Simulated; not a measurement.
Where the default PAW files enter, the runs use the earlier of the program's two default sets.

Input:

```yaml
crystal:
  lattice:
    - [2.90520, 0.00000, 0.00000]
    - [0.00000, 7.60454, 0.00000]
    - [0.00000, -3.80227, 6.58572]
  atoms:
    - { symbol: Si, position: [0.25000, 0.82495, 0.23108] }
    - { symbol: Si, position: [0.75000, 0.17505, 0.76892] }
    - { symbol: Si, position: [0.75000, 0.23108, 0.40613] }
    - { symbol: Si, position: [0.25000, 0.76892, 0.59387] }
    - { symbol: Si, position: [0.25000, 0.40613, 0.17505] }
    - { symbol: Si, position: [0.75000, 0.59387, 0.82495] }
    - { symbol: N, position: [0.25000, 0.66667, 0.33333] }
    - { symbol: N, position: [0.75000, 0.33333, 0.66667] }
    - { symbol: N, position: [0.25000, 0.66985, 0.96919] }
    - { symbol: N, position: [0.75000, 0.33015, 0.03081] }
    - { symbol: N, position: [0.75000, 0.96919, 0.29934] }
    - { symbol: N, position: [0.25000, 0.03081, 0.70066] }
    - { symbol: N, position: [0.25000, 0.29934, 0.33015] }
    - { symbol: N, position: [0.75000, 0.70066, 0.66985] }
```

Space group of this cell: P6_3/m. The cell is taken as given.

Calculation: r2SCAN (plane waves, PAW).

The current runs along the normal of the first two printed vectors; no spin-orbit coupling. Scaled by the factor s: the length along the current (ions clamped). Meshes 10×6×6 and 10×4 across the current in all rows.

```csv
s,mean pressure (GPa),slowest mid-gap decay constant κ (1/Å)
0.97,8.5,0.418
1.00,0.1,0.400
1.03,-6.9,?
```

Take the slope of the slowest mid-gap decay constant κ against ln s from the two given rows, extrapolate to s = 1.03, and say what the run there gives.

Slope = (0.418 − 0.400) / ln 0.97 = -0.591 1/Å. The line gives 0.400 + (-0.591) × ln 1.03 = 0.383 1/Å. The run gives 0.376 1/Å, 0.007 1/Å under the line, 37 % of the predicted step.
